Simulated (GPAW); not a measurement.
A self-consistent single point of TmZn (Pm-3m, 4 atoms in the cell) with GPAW.

Method of the run: LDA (Perdew-Wang 92), GPAW PAW datasets LDA (gpaw-data 1.0.1) (plane waves; GPAW).

The change in words: 2 x 1 x 1 supercell; kpts: 5 5 5 → 3 5 5; nbands: -6 → -8. Reference geometry:
```
TmZn
1.0
    3.48325     0.00000     0.00000
    0.00000     3.48325     0.00000
    0.00000     0.00000     3.48325
Tm Zn
1 1
Direct
  0.00000   0.00000   0.00000
  0.50000   0.50000   0.50000
```
Moments meant for the start (each program seeds them in its own way; μB, in the order of the atoms Tm Zn): 2.0 0.0.

Reference input (self-consistent single point, DFT LDA (Perdew-Wang 92), plane waves, GPAW PAW datasets LDA (gpaw-data 1.0.1)): spinpol = true; mode = pw; ecut = 850 eV; xc = LDA; kpts = 5 5 5; mesh shift (steps) = 0 0 0; occupations.name = fermi-dirac; occupations.width = 0.1 eV; nbands = -6; convergence.density = 1e-05 e/electron; symmetry.symmorphic = false; symmetry.tolerance = 0.0005. This run's input differs from it in these lines:

```diff
@@ -4,4 +4,4 @@
 
-atoms = Atoms(['Tm', 'Zn'],
-              cell=[[3.483249, 0.000000, 0.000000],
+atoms = Atoms(['Tm', 'Tm', 'Zn', 'Zn'],
+              cell=[[6.966498, 0.000000, 0.000000],
                     [0.000000, 3.483249, 0.000000],
@@ -9,6 +9,8 @@
               scaled_positions=[[0.000000, 0.000000, 0.000000],
-                                [0.500000, 0.500000, 0.500000]],
+                                [0.500000, 0.000000, 0.000000],
+                                [0.250000, 0.500000, 0.500000],
+                                [0.750000, 0.500000, 0.500000]],
               pbc=True)
 
-atoms.set_initial_magnetic_moments([2.0, 0.0])
+atoms.set_initial_magnetic_moments([2.0, 2.0, 0.0, 0.0])
 
@@ -17,5 +19,5 @@
             xc='LDA',
-            kpts=(5, 5, 5),
+            kpts=(3, 5, 5),
             occupations=FermiDirac(0.1),
-            nbands=-6,
+            nbands=-8,
             convergence={'density': 1e-05},
```

The program printed (abridged):

```
     iter     time        total  log10-change:  magmom
                         energy   eigst   dens
iter:   1 --:--:--   -32.053129                   +3.6813
iter:   2 --:--:--   -22.243068   -0.65  -1.28    +1.3439
iter:   3 --:--:--   -66.767575   +0.64  -1.34    +0.0227
iter:   4 --:--:--   -13.967473   -0.30  -0.69    -0.8733
iter:   5 --:--:--   -13.613856   -1.42  -1.19    -0.1214
   [... 5 lines left out ...]
iter:  11 --:--:--    -9.490584   -2.83  -1.95    +0.1213
iter:  12 --:--:--    -9.517159   -1.60  -2.20    +0.0720
iter:  13 --:--:--    -9.393368   -2.85  -2.59    +0.1125
   [... lines left out ...]
iter: 120 --:--:--    -9.416349   -4.02  -2.50    -0.4595

Did not converge!

Here are some tips:

1) Make sure the geometry and spin-state is physically sound.
2) Use less aggressive density mixing.
3) Solve the eigenvalue problem more accurately at each scf-step.
4) Use a smoother distribution function for the occupation numbers.
5) Try adding more empty states.
6) Use enough k-points.
7) Don't let your structure optimization algorithm take too large steps.
8) Solve the Poisson equation more accurately.
9) Better initial guess for the wave functions.

See details here:

    https://gpaw.readthedocs.io/documentation/convergence.html
Traceback (most recent call last):
   [... frames left out ...]
gpaw.KohnShamConvergenceError: Did not converge!  See text output for help.
```

The run ended unconverged at the limit of 120 iterations set in its input (maxiter = 120, as in the reference input).

The starting cell comes from a database of computed structures (which also holds hypothetical and non-ambient phases and stackings), without a prior relaxation at this level. Its lattice was rescaled by up to half a per cent. Spin-orbit coupling is off.

Cost on one core of a shared machine: roughly 8 min.
